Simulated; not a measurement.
Base system: NbN in the rock salt structure (space group Fm-3m, No. 225; a = 4.422 Å; relaxed with 0.1 eV smearing). Axes: x, y, z lie along the cube axes.

(Cell as relaxed with PBE.)

Levels (PAW, earlier PAW set): PBE (420 eV, spin-orbit coupling left out); r2SCAN (500 eV, without spin-orbit coupling).

Each level relaxes its own structure.

```csv
base,PBE,r2SCAN
volume per atom,10.81 Å³,10.74 Å³
lattice parameter a,4.422 Å,4.412 Å
band gap,zero,zero
```

It is then changed as follows: uniaxial strain ε_yy = −1.57 %, all other strain components held at zero; the atoms relax in the strained cell.

| quantity | PBE | r2SCAN |
|---|---|---|
| pressure (mean of the normal stresses, compression positive) | 5.2 GPa | 5.5 GPa |
| energy relative to the base (free energy F) | +5.7 meV/atom | +6.0 meV/atom |

PBE's pressure lies 0.3 GPa below r2SCAN's; PBE's energy relative to the base lies 0.3 meV/atom below r2SCAN's. Neither level is exact; r2SCAN is the comparison here, not a measurement.

Whether these cells are dynamically stable was not tested. All final runs are without spin polarisation.
